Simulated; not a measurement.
## Energy of TiSi2 (space group No. 225) less that of TiSi2 (space group No. 63), by level of theory

The No. 225 cell is a hypothetical fluorite-type structure; the No. 63 cell is the C49 type. No measured value is used here.

| level (code) | value (meV/atom) |
|---|---|
| PBE | … |
| PBEsol | 764 |
| PBE-D3(BJ) | 809 |

Task: Some entries are withheld; supply them.

Result: 
- PBE, value (meV/atom): 712

Each level is taken at its own relaxed cell. The program's density-functional and Hartree–Fock values are scalar-relativistic unless marked +SOC, with PAW data made under PBE.
